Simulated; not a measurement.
Defect migration in zinc-blende BN: C-vacancy pair (C on one host N site, one N site vacant), neutral cell. Level of theory: PBE, PAW (plane waves to 420 eV).

Cell of 64 host sites held at the relaxed PBE lattice; a 2×2×2 k-point mesh shifted by half a step; Fermi-Dirac width 0.01 eV, spin-restricted; finite-size errors left in. Static, classical nuclei. The charge state is imposed; whether it is stable for some Fermi level was not computed. Forms of the defect that were not tried may lie lower.

Barriers: single points on a 3×3×3 k-point mesh shifted by half a step at the bands' geometries.

Relaxed starting cell (atoms counted from 1):

```
CELL_PARAMETERS angstrom
      7.24967     0.00000     0.00000
      0.00000     7.24967     0.00000
      0.00000     0.00000     7.24967
ATOMIC_POSITIONS crystal
  B  0.00012 0.00054 0.00188
  B  0.99945 0.00145 0.49974
  B  0.99625 0.50511 0.99609
  B  0.00012 0.49932 0.50066
  B  0.50005 0.00072 0.99959
  B  0.49866 0.00047 0.50073
  B  0.49971 0.50028 0.00092
  B  0.50005 0.50161 0.50048
  C  0.12570 0.12812 0.37309
  N  0.12451 0.12774 0.87766
  N  0.12451 0.62354 0.37346
  N  0.12495 0.62381 0.87739
  N  0.62377 0.12562 0.37558
  N  0.62485 0.12583 0.87576
  N  0.62484 0.62543 0.37537
  N  0.62467 0.62539 0.87582
  B  0.98643 0.23848 0.26273
  B  0.99992 0.25122 0.75028
  B  0.99991 0.75092 0.24999
  B  0.99953 0.75089 0.75031
  B  0.49877 0.25119 0.25001
  B  0.50022 0.24927 0.75009
  B  0.50022 0.75112 0.25194
  B  0.49964 0.75078 0.75042
  N  0.12461 0.37743 0.62736
  N  0.12461 0.87384 0.12377
  N  0.12458 0.87423 0.62697
  N  0.62444 0.37590 0.12530
  N  0.62443 0.37584 0.62603
  N  0.62443 0.87517 0.12536
  N  0.62468 0.87539 0.62581
  B  0.24826 0.00100 0.25037
  B  0.25058 0.00023 0.74951
  B  0.25703 0.50733 0.25615
  B  0.24871 0.50048 0.75058
  B  0.74849 0.99916 0.25164
  B  0.74962 0.00101 0.75071
  B  0.74903 0.50041 0.25048
  B  0.74970 0.50126 0.75040
  N  0.37473 0.12738 0.12359
  N  0.37598 0.12608 0.62714
  N  0.37352 0.62443 0.12512
  N  0.37460 0.62545 0.62590
  N  0.87323 0.12686 0.12425
  N  0.87303 0.12580 0.62756
  N  0.87642 0.62339 0.12572
  N  0.87484 0.62529 0.62555
  B  0.25703 0.24506 0.99386
  B  0.24826 0.25083 0.50020
  B  0.24871 0.75062 0.00072
  B  0.25057 0.75169 0.50097
  B  0.74903 0.25071 0.00079
  B  0.74850 0.24956 0.50205
  B  0.74970 0.75080 0.99994
  B  0.74962 0.75049 0.50019
  N  0.37473 0.37762 0.37382
  N  0.37353 0.37608 0.87677
  N  0.37598 0.87406 0.37512
  N  0.37460 0.87530 0.87575
  N  0.87322 0.37695 0.37434
  N  0.87642 0.37549 0.87781
  N  0.87303 0.87364 0.37540
  N  0.87484 0.87565 0.87591
```

End state 1 differs by these moves (Å; atoms that move under 0.08 Å are left out):

```tsv
atom	element	Δx	Δy	Δz
7	B	0.05	0.05	0.04
17	B	0.09	0.07	-0.07
22	B	0.05	-0.05	-0.05
34	B	-0.05	-0.06	-0.04
35	B	-0.05	0.06	-0.05
48	B	-0.12	-0.02	0.12
57	N	-1.79	0.01	1.78
```

**Question.** What forward and backward barriers to end state 1 does PBE, PAW give?

**Answer.** forward 7.00 eV, backward 6.72 eV; at the saddle point atom 57 has neighbours B at 1.44, B at 1.73, B at 1.77, B at 2.07, B at 2.08; N at 2.13 Å. The saddle point's order was not checked.

End state 2 differs by these moves (Å; atoms that move under 0.08 Å are left out):

```tsv
atom	element	Δx	Δy	Δz
3	B	-0.03	-0.08	0.08
12	N	0.00	-1.77	1.77
17	B	0.09	0.08	-0.08
20	B	-0.05	0.05	-0.05
34	B	-0.06	-0.05	-0.04
35	B	0.06	-0.05	-0.05
48	B	-0.06	0.04	0.05
50	B	0.06	0.05	0.05
```

**Question.** Give the forward and backward barriers to end state 2 at the level PBE, PAW.

**Answer.** forward 6.94 eV, backward 6.76 eV; at the saddle point atom 12 has neighbours B at 1.44, B at 1.76, B at 1.82, B at 2.02, B at 2.03; N at 2.14 Å. The saddle point's order was not checked.
